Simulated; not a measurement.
ZnO in the wurtzite type, held in plane at the (0001) lattices named and relaxed along the normal at PBE; compressive side. Left out are strains over 5 %, unequal in-plane strains and gaps under 0.1 eV.

Values marked by level come from PBE (plane waves to 420 eV, PAW); HSE06 (plane waves to 420 eV, PAW). Geometries and values that name no level are of the first. No spin–orbit coupling; PBE gaps are too small against experiment. HSE06 ran on meshes of its own (9×9×4); its edges and gaps are taken over the mesh and over extra points off it, mostly where PBE has its edges.

```csv
in-plane lattice of,in-plane strain (%),HSE06 gap (eV)
GaN -3 %,-4.810,2.34
GaN -2 %,-3.830,2.37
ZnO -3 %,-3.000,2.39
GaN -1 %,-2.850,2.40
ZnO -2 %,-2.000,2.41
GaN,-1.870,2.41
GaN +1 %,-0.8900,2.42
GaN +2 %,0.09000,2.42
```

### Question
Does y = a + b x describe these rows, with x the second column and y the third?

### Answer
Poorly. Fitted to all rows but the one at x = -2.000, it gives a = 2.432 and b = 0.0161 and misses them by 0.010 (root mean square), 12 % of their range.
